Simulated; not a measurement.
**AlRu: response to strain**

Take AlRu in the CsCl type structure (space group Pm-3m, No. 221; a = 2.955 Å; relaxed with 0.1 eV smearing) as the base. Axes: x, y, z lie along the cube axes.

Strains are applied to the cell and any free atomic positions relax; under biaxial strain the out-of-plane vector relaxes too.

Method: LDA (plane waves to 420 eV, PAW, no SOC).

Candidates:
(a) biaxial strain −2.50 %, plane normal [111], relaxed out of plane
(b) biaxial strain −0.83 %, plane normal [111], relaxed out of plane
(c) biaxial strain −0.42 %, plane normal [111], relaxed out of plane
(d) biaxial strain +2.50 %, plane normal [111], relaxed out of plane
(e) biaxial strain +1.67 %, plane normal [111], relaxed out of plane

### Question
Order them by out-of-plane strain, lowest first.

### Answer
(d) biaxial strain +2.50 %, plane normal [111], relaxed out of plane (-1.45 %), (e) biaxial strain +1.67 %, plane normal [111], relaxed out of plane (-1.01 %), (c) biaxial strain −0.42 %, plane normal [111], relaxed out of plane (+0.28 %), (b) biaxial strain −0.83 %, plane normal [111], relaxed out of plane (+0.57 %), (a) biaxial strain −2.50 %, plane normal [111], relaxed out of plane (+1.91 %)

No phonon test of stability was made. All final runs are without spin polarisation.

The program is a first-principles code.
